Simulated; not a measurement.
Take MgO in the rock salt structure (space group Fm-3m, No. 225; a = 4.2537 Å) as the base. Axes: x, y, z lie along the cube axes.

Structures relaxed with PBE/PAW, spin-orbit coupling left out.

Base:

Simulated powder pattern, Mo Kα, λ = 0.71073 Å (kinematic, ideal powder, no thermal factors, no anomalous dispersion; the 14 strongest lines at most, above 2 %, up to 2θ = 40°):

```csv
2θ (°),I/Imax (%),hkl
16.64,9.9,(111)
19.24,100,(200)
27.34,62,(220)
32.17,7.9,(311)
33.64,19,(222)
39.04,7.7,(400)
```

After one change:

Simulated powder pattern, Mo Kα, λ = 0.71073 Å (kinematic, ideal powder, no thermal factors, no anomalous dispersion; the 14 strongest lines at most, above 2 %, up to 2θ = 40°):

```json
[
 {"2θ (°)": "16.46", "I/Imax (%)": "14"},
 {"2θ (°)": "18.76", "I/Imax (%)": "100"},
 {"2θ (°)": "19.55", "I/Imax (%)": "44"},
 {"2θ (°)": "26.66", "I/Imax (%)": "32"},
 {"2θ (°)": "27.22", "I/Imax (%)": "59"},
 {"2θ (°)": "31.49", "I/Imax (%)": "7.8"},
 {"2θ (°)": "32.46", "I/Imax (%)": "3.6"},
 {"2θ (°)": "33.27", "I/Imax (%)": "27"},
 {"2θ (°)": "38.05", "I/Imax (%)": "8.0"},
 {"2θ (°)": "39.69", "I/Imax (%)": "3.3"}
]
```

Name the change that was made.
A) biaxial strain +2.50 %, plane normal [001], relaxed out of plane
B) biaxial strain +2.00 %, plane normal [001], relaxed out of plane
C) biaxial strain +3.00 %, plane normal [001], relaxed out of plane
D) biaxial strain −1.00 %, plane normal [001], relaxed out of plane

A, biaxial strain +2.50 %, plane normal [001], relaxed out of plane. Its volume per atom is 9.95 Å³ against 9.62 Å³, and its space group is I4/mmm (No. 139).

Stability against distortions was not tested.
